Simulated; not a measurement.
```yaml
crystal:
  lattice:
    - [9.88830, 0.00000, -1.42731]
    - [0.00000, 4.99754, 0.00000]
    - [0.17634, 0.00000, 5.40803]
  atoms:
    - { symbol: Zr, position: [0.14413, 0.46668, 0.71582] }
    - { symbol: Zr, position: [0.64413, 0.46668, 0.71582] }
    - { symbol: Ti, position: [0.37732, 0.52990, 0.30047] }
    - { symbol: Ti, position: [0.87732, 0.52990, 0.30047] }
    - { symbol: Ti, position: [0.37732, 0.97010, 0.80047] }
    - { symbol: Ti, position: [0.87732, 0.97010, 0.80047] }
    - { symbol: Zr, position: [0.14413, 0.03332, 0.21582] }
    - { symbol: Zr, position: [0.64413, 0.03332, 0.21582] }
    - { symbol: O, position: [0.02430, 0.20325, 0.88892] }
    - { symbol: O, position: [0.52430, 0.20325, 0.88892] }
    - { symbol: O, position: [0.46044, 0.79408, 0.13705] }
    - { symbol: O, position: [0.96044, 0.79408, 0.13705] }
    - { symbol: O, position: [0.46044, 0.70592, 0.63705] }
    - { symbol: O, position: [0.96044, 0.70592, 0.63705] }
    - { symbol: O, position: [0.02430, 0.29675, 0.38892] }
    - { symbol: O, position: [0.52430, 0.29675, 0.38892] }
    - { symbol: O, position: [0.21735, 0.80772, 0.90439] }
    - { symbol: O, position: [0.71735, 0.80772, 0.90439] }
    - { symbol: O, position: [0.27646, 0.30035, 0.05334] }
    - { symbol: O, position: [0.77646, 0.30035, 0.05334] }
    - { symbol: O, position: [0.27646, 0.19965, 0.55334] }
    - { symbol: O, position: [0.77646, 0.19965, 0.55334] }
    - { symbol: O, position: [0.21735, 0.69228, 0.40439] }
    - { symbol: O, position: [0.71735, 0.69228, 0.40439] }
```

Computed with PBE (plane waves to 420 eV, PAW). No spin–orbit coupling; the runs are not spin-polarised; PBE gaps are too small against experiment. Its k-point mesh 2×4×4, Fermi–Dirac width 0.01 eV.

Q: Give the composition and order of this alloy cell, and its volume, bond lengths and gap.

A: A 24-atom cell of (Zr,Ti)O2 started in the monoclinic (baddeleyite) structure, site fractions Zr 0.500, Ti 0.500, short-range order -0.43 among the nearest mixed sites of the first mixed sublattice (0 is random, a negative value favours unlike neighbours), space group Pc at the end, its cell sheared by up to 3° against the end member's.
- volume per atom: 11.19 Å³
- O–Zr bonds (within 1.22 times the sum of covalent radii): 2.168 Å on average, from 2.072 to 2.289 (28)
- O–Ti bonds (within 1.22 times the sum of covalent radii): 2.026 Å on average, from 1.838 to 2.432 (24)
- check of the structure type: not passed: over a tenth of the atoms count other neighbours than the ideal type within 1.2 times their shortest bond (scaled by covalent radii), so no mixing enthalpy is given
- PBE gap over the mesh and listed points off it: 2.90 eV
